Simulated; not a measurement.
System: PbI₂ (R-3m, No. 166, 6 atoms in the cell; start mp-569595). Method: PBE0 (plane waves, PAW).

Input:

Input:
```yaml
crystal:
  lattice:
    - [2.3123583566, 1.3350405543, 14.6763145957]
    - [-2.3123583566, 1.3350405543, 14.6763145957]
    - [0.0, -2.6700816046, 14.6763145505]
  atoms:
    - { symbol: Pb, position: [0.5832024437, 0.5832024437, 0.5832024437] }
    - { symbol: Pb, position: [0.4167975563, 0.4167975563, 0.4167975563] }
    - { symbol: I, position: [0.1257841375, 0.1257841375, 0.1257841375] }
    - { symbol: I, position: [0.8742158625, 0.8742158625, 0.8742158625] }
    - { symbol: I, position: [0.2921711512, 0.2921711512, 0.2921711512] }
    - { symbol: I, position: [0.7078288488, 0.7078288488, 0.7078288488] }
kpoints:
  mp_grid: { grid: [6, 6, 6] }
hamiltonian:
  xc: pbe0
  pseudopotentials: { kind: paw }
  dispersion: none
scf:
  occupations: { method: gaussian, width: 0.02 }
output:
  forces: true
  stress: true
  eigenvalues: true
basis:
  ecutwfc: 500
  ecutrho_ratio: 4
  xc_grid: 2
magnetization:
  spin_polarized: false
```

From the output:

```
WARN output.stress: scf.convergence.dr2_threshold = 1e-7 eV (the SCF's general default) is looser than the 6e-10 eV advised for a printed stress (1e-10 eV for …
WARN output.stress: scf.exx.energy_threshold = 1e-6 eV is looser than the 6e-8 eV advised for a stress under a hybrid functional (1e-8 eV for each atom of the …
Crystal: 6 atoms, lattice volume = 271.843 Å³
Basis set: ecut = 500 eV, 6929 PW (Γ), FFT grids on a1−a3, a2−a3, a3, exchange–correlation on 72×72×240 points (8 copies of the dense FFT grid, shifted against one another)
Bands: 58, of which v1, the nominal top of the filled ones, is band 48 counted from 1 (47 counted from 0)
Symmetry: 12 space group operations
Space group: R-3m (ITA 166), of the structure as read, at distance tolerance 6.5e-5 Å
k-points: 32 of 216
Functional: x = pbe(κ = 0.804, μ = 0.2195149727645171), c = pbe(β = 0.06672455060314922), warm-up for x = 0.75 pbe(κ = 0.804, μ = 0.2195149727645171) + 0.25 exact, c = pbe(β = 0.06672455060314922)
SCF iter   1: F=—  HF=-53868.479581 eV  |F-HF|=—  |Δ(HF+E_count)|=         —  Δρ=6.81e-4  dr2=2.02e-3
SCF iter   2: F=—  HF=-53868.482678 eV  |F-HF|=—  |Δ(HF+E_count)|=   3.10e-3  Δρ=4.57e-4  dr2=4.62e-3
  ...
Crystal: 6 atoms, lattice volume = 271.843 Å³
Initial density: handed on by an earlier stage of this run
Functional: x = 0.75 pbe(κ = 0.804, μ = 0.2195149727645171) + 0.25 exact, c = pbe(β = 0.06672455060314922)
Crystal: 6 atoms, lattice volume = 271.843 Å³
SCF 3 converged in 5 iterations: F = -53884.893265 eV  dr2 = 3.10e-9
Crystal: 6 atoms, lattice volume = 271.843 Å³
SCF iter   1: F=—  HF=-53884.893265 eV  |F-HF|=—  |Δ(HF+E_count)|=         —  Δρ=1.20e-6  dr2=5.03e-9
SCF iter   2: F=-53884.893265 eV  HF=-53884.893265 eV  |F-HF|=2.91e-11  |Δ(HF+E_count)|=  5.97e-10  Δρ=4.45e-7  dr2=3.57e-10
SCF 4 converged in 2 iterations: F = -53884.893265 eV  dr2 = 3.57e-10
Free energy (F): -53884.893265 eV
Internal energy: -53884.893265 eV  (E = F + TS)
E sigma→0 (E₀):  -53884.893265 eV
Fermi energy:    5.089814 eV
--- Forces (eV/Å), atoms counted from 1 ---
  atom   1  Pb     0.00000000     0.00000000    -0.00102713
  atom   2  Pb     0.00000000    -0.00000000     0.00102713
  atom   3  I      0.00000000     0.00000000    -0.06819318
  atom   4  I     -0.00000000    -0.00000000     0.06819318
  atom   5  I      0.00000000     0.00000000    -0.06929723
  atom   6  I     -0.00000000    -0.00000000     0.06929723
--- Stress (GPa, compression-positive) ---
        0.070573       0.000000       0.000000
        0.000000       0.070573       0.000000
        0.000000       0.000000      -0.013677
  P = ⅓ Tr σ = 0.0425 GPa (0.425 kbar)
```

The PAW data were made under PBE.

Note: cell and atoms aren't relaxed at this level (largest force component 0.07 eV/Å). Note: the cell has widely spaced layers and the level no dispersion term, so their spacing and the moduli can rest on weak binding.

Cost on a shared machine: around 40 core-minutes (rough).

A start named mp-… is a Materials Project structure, which need not be a measured phase.
